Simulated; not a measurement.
## Stackings of WSe2 on TiS2

Shifts are of the upper layer in fractions of its own cell; each row is held in its registry by symmetry or ends near it. The vacuum step is the top level less the bottom one. Sheets (TiS2 octahedral (1T); WSe2 trigonal-prismatic (1H); layers strained to one cell).

Computed with PBE+D3(BJ) (plane waves to 420 eV, PAW). Scalar-relativistic, without spin–orbit coupling; the runs are not spin-polarised; with elements this heavy it can move edges by tenths of an eV. A dipole correction is on.

| registry and contact | space group | spacing (Å) | energy over the lowest (meV/Å²) | vacuum step (eV) |
|---|---|---|---|---|
| antiparallel, no shift; facing Se atop S | P3m1 | 3.44 | 11.0 | -0.66 |
| antiparallel, shifted by (1/3,2/3); facing atoms over hollows or bridges | P3m1 | 2.81 | 0.0 | -0.70 |
| antiparallel, shifted by (2/3,1/3); facing atoms over hollows or bridges | P3m1 | 2.96 | 2.6 | -0.62 |
| parallel, no shift; facing atoms over hollows or bridges | P3m1 | [?] | 0.2 | -0.65 |
| parallel, shifted by (1/3,2/3); facing atoms over hollows or bridges | P3m1 | 2.96 | 3.1 | -0.60 |
| parallel, shifted by (2/3,1/3); facing Se atop S | P3m1 | 3.43 | 10.9 | -0.68 |

Problem. Fill in the missing entries.

Solution. 
- parallel, no shift; facing atoms over hollows or bridges, spacing (Å): 2.85
